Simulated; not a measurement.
Start of a relaxation of goldene on goldene (facing atoms over hollows or bridges):

```yaml
crystal:
  lattice:
    - [2.72903, 0.00000, 0.00000]
    - [-1.36452, 2.36341, 0.00000]
    - [0.00000, 0.00000, 21.35000]
  atoms:
    - { symbol: Au, position: [0.00000, 0.00000, 0.42155] }
    - { symbol: Au, position: [0.33333, 0.66667, 0.57845] }
```

These are PBE+D3(BJ) (plane waves to 420 eV, PAW) values and carry that method's errors. Scalar-relativistic, without spin–orbit coupling. Its k-point mesh 18×18×1, Fermi–Dirac width 0.05 eV. A dipole correction is on.

Held fixed: the whole cell; free forces relaxed under 0.012 eV/Å.

Q: What does it relax into, and how much energy is released?

A: The energy falls by 0.050 eV, and the end has space group P-3m1, which the start had and the run cannot lower; the largest move of an atom within the cell is 0.244 Å (Au1).

```yaml
crystal:
  lattice:
    - [2.72903, 0.00000, 0.00000]
    - [-1.36452, 2.36341, 0.00000]
    - [0.00000, 0.00000, 21.35000]
  atoms:
    - { symbol: Au, position: [0.00000, 0.00000, 0.43296] }
    - { symbol: Au, position: [0.33333, 0.66667, 0.56704] }
```
